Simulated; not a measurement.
The starting structures come from a database of crystals and need not be the phases stable at ambient conditions.

By PBEsol, the system below comes out a metal.

Crystal: ReO3 (Pm-3m, ReO3 type, not sure to be the ambient phase, 4 atoms a cell, 13.3 Å³ an atom, -4 GPa at this level); planes in its conventional cell.

Level of theory: PBEsol (plane waves, PAW).

Ballistic conductance counts the channels of both spins, as a mean over 0.1 eV about the Fermi level; spin-orbit coupling is left out.

| plane | area (Å²) | G/A (10¹⁵ S/m²) |
|---|---|---|
| (001) | 14.2 | 0.50 |
| (110) | 20.0 | (withheld) |
| (111) | 24.6 | (withheld) |

Problem. What belongs in the gaps?

Solution. 
- (110), G/A (10¹⁵ S/m²): 0.60
- (111), G/A (10¹⁵ S/m²): 0.63
